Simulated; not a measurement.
**NaF: response to strain**

Take NaF in the rock salt structure (space group Fm-3m, No. 225) as the base.

Space group Fm-3m (No. 225); a = 4.6291 Å, b = 4.6291 Å, c = 4.6291 Å, α = 90.00°, β = 90.00°, γ = 90.00°

```tsv
atom	site	symmetry	x	y	z
Na	4a	m-3m	0.0000	0.0000	0.0000
F	4b	m-3m	0.5000	0.5000	0.5000
```
(The calculation used a cell of 2 atoms; values per cell refer to that cell.)

Strains are applied to the cell and any free atomic positions relax.

Computed with an electronic-structure code, PBEsol, PAW, cutoff 420 eV, no SOC.

Notes on the quantities. energy relative to the base: free energy F.

```
case                       electron mass  energy relative to the base   pressure  width of the top valence band
------------------------  --------------  ---------------------------  ---------  -----------------------------
base                      0.56 mₑ (at Γ)                   0 meV/atom   0.00 GPa                        0.58 eV
isotropic strain −3.00 %  0.55 mₑ (at Γ)                 +17 meV/atom   5.48 GPa                        0.67 eV
isotropic strain −2.50 %  0.56 mₑ (at Γ)                 +12 meV/atom   4.39 GPa                        0.65 eV
isotropic strain −2.00 %  0.56 mₑ (at Γ)                +7.3 meV/atom   3.38 GPa                        0.64 eV
isotropic strain −1.50 %  0.56 mₑ (at Γ)                +4.1 meV/atom   2.44 GPa                        0.62 eV
isotropic strain −1.00 %  0.56 mₑ (at Γ)                +1.8 meV/atom   1.57 GPa                        0.61 eV
isotropic strain −0.50 %  0.56 mₑ (at Γ)                +0.5 meV/atom   0.75 GPa                        0.59 eV
isotropic strain +0.50 %  0.56 mₑ (at Γ)                +0.4 meV/atom  -0.70 GPa                        0.57 eV
isotropic strain +2.50 %  0.56 mₑ (at Γ)                +9.7 meV/atom  -3.03 GPa                        0.52 eV
isotropic strain +3.00 %  0.56 mₑ (at Γ)                 +14 meV/atom  -3.51 GPa                        0.51 eV
```

The levels and masses belong to the bands next to the band gap. Masses are band curvatures over ±0.01 Å⁻¹ around the edge. Whether these cells are dynamically stable was not tested.
